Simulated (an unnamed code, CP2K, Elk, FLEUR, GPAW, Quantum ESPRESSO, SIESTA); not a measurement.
## SnO (P4/nmm, 4 atoms in the cell) computed with different codes at matched settings

Self-consistent single point.

```
CELL_PARAMETERS angstrom
      3.79126     0.00000     0.00000
      0.00000     3.79126     0.00000
      0.00000     0.00000     4.82887
ATOMIC_POSITIONS crystal
  Sn 0.50000 0.00000 0.76200
  Sn 0.00000 0.50000 0.23800
  O  0.50000 0.50000 0.00000
  O  0.00000 0.00000 0.00000
```

Shared settings, as the unnamed code writes them: kpoints.mp_grid.grid = 7 7 6; scf.occupations.method = fermi_dirac; scf.occupations.width = 0.02 eV. Potentials and cutoffs stand in the table.

| code | model | largest force (eV/Å) | gap on the mesh (eV) | cutoff |
|---|---|---|---|---|
| GPAW | LDA (Perdew-Wang 92), GPAW PAW datasets LDA (gpaw-data 1.0.1) | 0.195 | 0.326 | 900 eV |
| SIESTA | LDA PW92, numerical atomic orbitals DZP, PseudoDojo LDA standard norm-conserving potentials (rewritten from UPF to PSML) | 0.302 | 0.324 | grid 300 Ry |
| Elk | LDA (PW92), all-electron FP-LAPW, Elk's shipped species files, default APW+lo basis | – | 0.324 | default |
| FLEUR | LDA (Perdew-Zunger), all-electron FLAPW (FLEUR), scalar-relativistic valence | 0.182 | 0.318 | Kmax 4.4 1/bohr |
| unnamed code | LDA (PW92), default PAW files made with PBE | 0.125 | 0.319 | default |
| CP2K | LDA (Pade form), GPW, DZVP-MOLOPT-SR-GTH basis, GTH-PADE potentials (GTH_POTENTIALS) | 0.080 | 0.274 | grid 450 Ry |
| Quantum ESPRESSO | LDA (PZ), GBRV 1.5 ultrasoft (LDA) pseudopotentials | 0.064 | 0.329 | 40 Ry |

A dash marks a value that a program does not give, or that is left out as unsure.

Gaps are read on the mesh. With 7 points along each in-plane axis it misses the zone corner M, where SnO has its conduction band minimum, so the true LDA gap of this cell is smaller than the values here.

The spread over the programs that give each value: size of the largest force within 0.238 eV/Å (directions aside); gap on the mesh within 0.055 eV.

SIESTA and CP2K use small atom-centred bases, whose incompleteness enters pressures, forces and empty levels differently from a plane-wave cutoff. Elk and FLEUR treat all electrons, but the usual bases taken here (sphere radii, linearisation, local orbitals, empty states) were not tested for convergence, so the values are no reference for the others. The same LDA comes in different parametrisations, which differ slightly. In the pressure, SIESTA (by 1.62) lies more than 1 GPa from the median of the plane-wave programs. In the force vectors, SIESTA (by 0.427) lies more than 0.08 eV/Å from the median of the plane-wave programs: its forces on Sn point the opposite way.

The starting cell has typed, rounded lattice constants, without a prior relaxation at this level. Its lattice was rescaled by a random factor within 2.5 % of one.

Keys are those of the unnamed code.
